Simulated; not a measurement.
A structure of (ZnS)17/(CdS)3 wurtzite (0001) superlattice on CdS (ZnS held in this type, which need not be the stable form) off equilibrium:

```yaml
crystal:
  lattice:
    - [4.19629, 0.00000, 0.00000]
    - [-2.09815, 3.63410, 0.00000]
    - [0.00000, 0.00000, 60.29388]
  atoms:
    - { symbol: Zn, position: [0.33333, 0.66667, 0.00000] }
    - { symbol: S, position: [0.33333, 0.66667, 0.03672] }
    - { symbol: Zn, position: [0.66667, 0.33333, 0.04883] }
    - { symbol: S, position: [0.66667, 0.33333, 0.08555] }
    - { symbol: Zn, position: [0.33333, 0.66667, 0.09766] }
    - { symbol: S, position: [0.33333, 0.66667, 0.13438] }
    - { symbol: Zn, position: [0.66667, 0.33333, 0.14649] }
    - { symbol: S, position: [0.66667, 0.33333, 0.18321] }
    - { symbol: Zn, position: [0.33333, 0.66667, 0.19532] }
    - { symbol: S, position: [0.33333, 0.66667, 0.23204] }
    - { symbol: Zn, position: [0.66667, 0.33333, 0.24415] }
    - { symbol: S, position: [0.66667, 0.33333, 0.28087] }
    - { symbol: Zn, position: [0.33333, 0.66667, 0.29298] }
    - { symbol: S, position: [0.33333, 0.66667, 0.32970] }
    - { symbol: Zn, position: [0.66667, 0.33333, 0.34181] }
    - { symbol: S, position: [0.66667, 0.33333, 0.37853] }
    - { symbol: Zn, position: [0.33333, 0.66667, 0.39064] }
    - { symbol: S, position: [0.33333, 0.66667, 0.42736] }
    - { symbol: Zn, position: [0.66667, 0.33333, 0.43947] }
    - { symbol: S, position: [0.66667, 0.33333, 0.47619] }
    - { symbol: Zn, position: [0.33333, 0.66667, 0.48830] }
    - { symbol: S, position: [0.33333, 0.66667, 0.52502] }
    - { symbol: Zn, position: [0.66667, 0.33333, 0.53713] }
    - { symbol: S, position: [0.66667, 0.33333, 0.57385] }
    - { symbol: Zn, position: [0.33333, 0.66667, 0.58596] }
    - { symbol: S, position: [0.33333, 0.66667, 0.62268] }
    - { symbol: Zn, position: [0.66667, 0.33333, 0.63479] }
    - { symbol: S, position: [0.66667, 0.33333, 0.67151] }
    - { symbol: Zn, position: [0.33333, 0.66667, 0.68362] }
    - { symbol: S, position: [0.33333, 0.66667, 0.72034] }
    - { symbol: Zn, position: [0.66667, 0.33333, 0.73245] }
    - { symbol: S, position: [0.66667, 0.33333, 0.76917] }
    - { symbol: Zn, position: [0.33333, 0.66667, 0.78128] }
    - { symbol: S, position: [0.33333, 0.66667, 0.81800] }
    - { symbol: Cd, position: [0.66667, 0.33333, 0.83204] }
    - { symbol: S, position: [0.66667, 0.33333, 0.87463] }
    - { symbol: Cd, position: [0.33333, 0.66667, 0.88867] }
    - { symbol: S, position: [0.33333, 0.66667, 0.93126] }
    - { symbol: Cd, position: [0.66667, 0.33333, 0.94530] }
    - { symbol: S, position: [0.66667, 0.33333, 0.98789] }
```

The numbers are results of PBE (plane waves to 420 eV, PAW), not measurements. Scalar-relativistic, without spin–orbit coupling. Its k-point mesh 9×9×1, Fermi–Dirac width 0.01 eV.

What forces act on the atoms (eV/Å, in the order given), and what is the pressure?


```csv
atom,Fx,Fy,Fz
Zn1,0.000,0.000,-0.990
S2,0.000,0.000,0.978
Zn3,0.000,0.000,-0.990
S4,0.000,0.000,0.978
Zn5,0.000,0.000,-0.978
S6,0.000,0.000,0.978
Zn7,0.000,0.000,-0.978
S8,0.000,0.000,0.977
Zn9,0.000,0.000,-0.977
S10,0.000,0.000,0.977
Zn11,0.000,0.000,-0.977
S12,0.000,0.000,0.977
Zn13,0.000,0.000,-0.977
S14,0.000,0.000,0.977
Zn15,0.000,0.000,-0.977
S16,0.000,0.000,0.977
Zn17,0.000,0.000,-0.977
S18,0.000,0.000,0.977
Zn19,0.000,0.000,-0.977
S20,0.000,0.000,0.977
Zn21,0.000,0.000,-0.977
S22,0.000,0.000,0.977
Zn23,0.000,0.000,-0.977
S24,0.000,0.000,0.977
Zn25,0.000,0.000,-0.977
S26,0.000,0.000,0.977
Zn27,0.000,0.000,-0.977
S28,0.000,0.000,0.977
Zn29,0.000,0.000,-0.978
S30,0.000,0.000,0.978
Zn31,0.000,0.000,-0.977
S32,0.000,0.000,0.989
Zn33,0.000,0.000,-0.961
S34,0.000,0.000,0.769
Cd35,0.000,0.000,0.350
S36,0.000,0.000,-0.347
Cd37,0.000,0.000,0.346
S38,0.000,0.000,-0.352
Cd39,0.000,0.000,0.329
S40,0.000,0.000,-0.122
```

Pressure: -2.86 GPa.
